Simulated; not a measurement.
Take K₂S in the anti-fluorite structure (space group Fm-3m, No. 225; a = 7.462 Å) as the base. Axes: x, y, z lie along the cube axes.

The values are results of PBE, without spin-orbit coupling, not measurements.

Base values:

```
Quantity   Result
--------  -------
Band gap  2.32 eV
```

Modification: uniaxial stress, 1 GPa tension along z; all other stress components relax to zero.

How does this affect the band gap, energy relative to the base and strain response?

The band gap falls by 0.08 eV (2.32 eV → 2.24 eV); the energy rises by 3.6 meV/atom; the strain response (xx, yy, zz) comes out as (−0.73, −0.73, +3.40) %.

Stability under load was not tested beyond the relaxation.
